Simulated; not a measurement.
The parent structure is ZnSe in the rock salt structure (space group Fm-3m, No. 225; a hypothetical phase, not in the database extracts checked; relaxed with 0.1 eV smearing).

```
CELL_PARAMETERS angstrom
      0.00000     2.63555     2.63555
      2.63555     0.00000     2.63555
      2.63555     2.63555     0.00000
ATOMIC_POSITIONS crystal
  Zn 0.00000 0.00000 0.00000
  Se 0.50000 0.50000 0.50000
```

Cartesian axes are those of the cell as printed.

Calculations: PBEsol (plane waves to 420 eV, PAW, no spin-orbit coupling).

Base values:

The shortest interatomic distance is 2.636 Å and the pressure comes out as 0.0 GPa.

Now apply this change: the cell is stretched by 1.13 % along y with no lateral relaxation, atoms relaxed at fixed cell.

Problem. How does this affect the energy relative to the base, shortest interatomic distance and pressure?

Solution. The energy rises by 1.0 meV/atom; the shortest interatomic distance stays 2.636 Å; the pressure (mean of the normal stresses, compression positive) goes from zero to -0.9 GPa.

The cells carry an imposed strain or load. Stability against distortions was not tested. The base started in Pnma and relaxed to Fm-3m at this level. The final runs are not spin-polarised.

The program is an electronic-structure code.
